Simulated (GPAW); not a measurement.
Short convergence ladders for As (R-3m, 2 atoms in the cell)

```yaml
crystal:
  lattice:
    - [3.69877, -1.88940, 0.00000]
    - [3.69877, 1.88940, 0.00000]
    - [2.73362, 0.00000, 3.12698]
  atoms:
    - { symbol: As, position: [0.22700, 0.22700, 0.22700] }
    - { symbol: As, position: [0.77300, 0.77300, 0.77300] }
```

Base method: PBE, GPAW PAW datasets PBE (gpaw-data 1.0.1) (plane waves; GPAW).

Base settings: mode = pw; ecut = 550 eV; xc = PBE; kpts = 6 6 6; mesh shift (steps) = 0 0 0; occupations.name = fermi-dirac; occupations.width = 0.1 eV; nbands = -8; convergence.forces = 0.001 eV/Å; symmetry.symmorphic = false.

The count of work is k-points × plane waves × bands × iterations; it is no time. Core times come from one kind of shared machine, to one figure; runs under 30 s give none.

**The force threshold of a relaxation**

On As (R-3m, 2 atoms in the cell): one atom moved by 0.15 angstrom.

In this ladder: convergence.density = 1e-05 e/electron; optimizer = BFGS.

The mesh stays at the base's, so the ladder's end is converged at best in this setting alone.

Only quantities that move along the ladder and can be compared are tabulated.

```tsv
fmax	free energy less the last step's (meV/atom)	largest force left (eV/Å)	relaxation steps
0.2 eV/Å	0.09	0.0549	3
0.05 eV/Å	0.00	0.0019	4
0.02 eV/Å	0.00	0.0019	4
0.005 eV/Å	0.00	0.0019	4
0.001 eV/Å	0.00	0.0001	5
```

Coarsest fmax that holds the free energy within 0.05 meV/atom of the last step, with all finer ones: 0.05 eV/Å; the step before is off by 0.09 meV/atom.

Coarsest fmax that holds the largest force left within 0.01 eV/Å of the last step, with all finer ones: 0.05 eV/Å; the step before is off by 0.055 eV/Å.

**The size of a vacancy's supercell**

On As (R-3m, 4 atoms in the cell), and larger cells.

Steps: 2 x 1 x 1 supercell, one As atom taken out, nothing relaxed; 2 x 2 x 1 supercell, one As atom taken out, nothing relaxed; and so on, with the mesh thinned in proportion.

Only quantities that move along the ladder and can be compared are tabulated.

```csv
atoms,unrelaxed vacancy energy (eV),count of work / last,core time / last (rough)
4,1.859,0.43,0.4
8,1.768,1.3,0.9
16,1.706,1.0,1
```

Smallest size that holds the unrelaxed vacancy energy within 0.1 eV: not settled: the last two steps still differ by 0.061 eV, over half the tolerance, so the ladder does not show it.

On the base run: the starting cell has typed, rounded lattice constants, without a prior relaxation at this level. Its lattice was rescaled by up to half a per cent.
